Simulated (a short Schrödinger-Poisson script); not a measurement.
**MOS inversion layer, ZrO2 on p-type Si(110)**

Stack: MOS inversion layer, ZrO2 on p-type Si(110), at 400 K.

| layer | material | thickness (nm) | Na (cm⁻³) |
|---|---|---|---|
| 1 | ZrO2 | 7.8 | - |
| 2 | Si | 860 | 2.5e17 |

Constants are typed, rounded textbook-type inputs, not results; the design itself was drawn at random and stands for no fabricated device. ZrO2: permittivity 25, conduction-band edge (eV) 1.45, gap (eV) 5.7, electron mass (mₑ) 0.3. Si: permittivity 11.7, conduction-band edge (eV) 0, gap (eV) 1.124, Nv at 300 K (cm⁻³) 3.1e19.

Channel valleys (confinement mass, in-plane density-of-states mass, number): Δ4 0.315, 0.324, 4; Δ2 0.19, 0.417, 2. At the gate the conduction-band edge of layer 1 lies 2.05 eV − eVg above the Fermi level of the channel; the field vanishes at the back. Gaps are held at their typed values at every temperature. Mesh 0.03 nm at interfaces.

Solved with a short Schrödinger-Poisson script written for these runs: 1D Poisson equation in equilibrium, electrons quantum, Hartree (BenDaniel-Duke, 12 states a valley, the channel's in-plane mass for all, wave functions ending at the dielectric), parabolic valleys, classical holes, full ionisation, no traps, pinning or gate leakage.

```
Vg (V)  electrons (cm⁻²)  C (μF/cm²)  Δ4 E0 (meV)  Δ4 E1 (meV)  Δ2 E0 (meV)  Δ2 E1 (meV)
------  ----------------  ----------  -----------  -----------  -----------  -----------
0.4               6.86e8       0.173        369.6        433.9        385.6        460.7
0.45              2.47e9       0.174        325.0        391.0        341.3        418.6
0.5               8.86e9       0.193        280.5        348.2        297.3        376.6
0.55             3.08e10       0.264        237.1        306.5        254.3        335.6
0.6              9.73e10       0.454        197.0        268.3        214.8        298.1
0.65             2.52e11       0.757        163.7        237.1        182.2        267.6
0.7              5.13e11        1.05        138.5        214.5        157.8        245.6
0.75             8.63e11        1.27        119.8        198.6        140.2        230.4
0.8              1.28e12        1.43        105.5        187.3        127.1        219.7
0.85             1.73e12        1.54         94.1        178.9        116.9        211.8
0.9              2.22e12        1.62         84.7        172.5        108.8        205.9
0.95             2.74e12        1.69         76.7        167.4        102.0        201.2
1                3.27e12        1.74         69.8        163.3         96.3        197.5
1.05             3.82e12        1.79         63.6        159.9         91.3        194.5
1.1              4.38e12        1.83         58.1        157.1         87.0        192.1
1.15             4.95e12        1.86         53.1        154.7         83.2        190.0
1.2              5.54e12        1.89         48.5        152.6         79.7        188.2
1.25             6.13e12        1.91         44.3        150.9         76.6        186.7
1.3              6.73e12        1.94         40.3        149.3         73.8        185.4
1.35             7.34e12        1.96         36.6        148.0         71.2        184.3
1.4              7.95e12        1.98         33.1        146.8         68.8        183.4
```

Subbands count from the Fermi level.
